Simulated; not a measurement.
The reference is TiO$_{2}$ in the anatase structure (space group I4_1/amd, No. 141).

```xyz
6
Lattice="-1.8889 1.8889 4.7919 1.8889 -1.8889 4.7919 1.8889 1.8889 -4.7919" Properties=species:S:1:pos:R:3 pbc="T T T"
Ti     0.0000     0.0000     4.7919
Ti     1.8889     0.0000     2.3959
O      0.0000     0.0000     2.8055
O      1.8889     0.0000     0.4095
O      1.8889     0.0000     4.3824
O      0.0000     0.0000     6.7783
```

Calculations: r2SCAN/PAW, no SOC.

Before the change:

| Property | Result |
|---|---|
| Gap between the host's bands | 2.53 eV |

Perturbation: 1.37 electrons added to each cell, a density of 2.0×10^22 cm⁻³, with a uniform compensating background at fixed cell and a 300 K Fermi–Dirac width.

**Question.** What does the calculation give for the Fermi level from band edge after the change?

**Answer.** The Fermi level relative to the doped band's edge (positive inside the band; to 0.05 eV) comes out as +1.00 eV.

**Question.** How does this affect the gap between the host's bands?

**Answer.** The gap between the host's bands grows by 0.84 eV, from 2.53 eV to 3.37 eV.

Carriers are added with a uniform compensating background; total energy and stress of such cells depend on the potential's zero and are not compared; many-body gap narrowing is missing at this level. Stability against distortions was not tested. The final runs are not spin-polarised.
